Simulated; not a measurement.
## Response to strain in KF

Consider KF in the rock salt structure (space group Fm-3m, No. 225; a = 5.307 Å). Axes: x, y, z lie along the cube axes.

Strains are applied to the cell and any free atomic positions relax.

Calculations: Kohn–Sham DFT with the PBEsol functional, run with PAW and 420 eV plane waves, without spin-orbit coupling.

Notes on the quantities. energy relative to the base: free energy F; pressure: mean of the normal stresses, compression positive.

```
case                         energy relative to the base  band gap   pressure  volume per atom
---------------------------  ---------------------------  --------  ---------  ---------------
base                                          0 meV/atom   6.15 eV  -0.01 GPa         18.68 Å³
tensor shear ε_xy = +1.71 %                +0.9 meV/atom   6.13 eV  -0.01 GPa         18.68 Å³
tensor shear ε_xy = +0.86 %                +0.3 meV/atom   6.14 eV  -0.01 GPa         18.68 Å³
tensor shear ε_xy = +1.43 %                +0.7 meV/atom   6.14 eV  -0.01 GPa         18.68 Å³
tensor shear ε_xy = +0.29 %                 0.0 meV/atom   6.15 eV  -0.01 GPa         18.68 Å³
tensor shear ε_xy = +0.57 %                +0.1 meV/atom   6.15 eV  -0.01 GPa         18.68 Å³
tensor shear ε_xy = +1.14 %                +0.4 meV/atom   6.14 eV  -0.01 GPa         18.68 Å³
tensor shear ε_xy = +2.00 %                +1.3 meV/atom   6.13 eV  -0.02 GPa         18.67 Å³
```

No phonon test of stability was made.
